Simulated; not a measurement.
**AlN (Fm-3m, No. 225, 2 atoms in the cell; start mp-1330; high-pressure phase)**

Method: G0W0@PBEsol (unnamed code hard PAW, contour deformation, complete-basis limit).

Run with largest k mesh 14×14×14 (not extrapolated in the mesh).

Cell (relaxed with PBEsol):

```xyz
2
Lattice="0.0000 2.0227 2.0227 2.0227 0.0000 2.0227 2.0227 2.0227 0.0000" Properties=species:S:1:pos:R:3 pbc="T T T"
Al     2.0227     2.0227     2.0227
N      0.0000     0.0000     0.0000
```

```
Property              Result
--------  ------------------
band gap  6.56 eV (indirect)
```

Note: the gap holds a correction of +0.50 eV to the complete basis.

The computed numbers hold no vibrational or temperature effects.

A start named mp-… is a Materials Project structure, which need not be a measured phase.
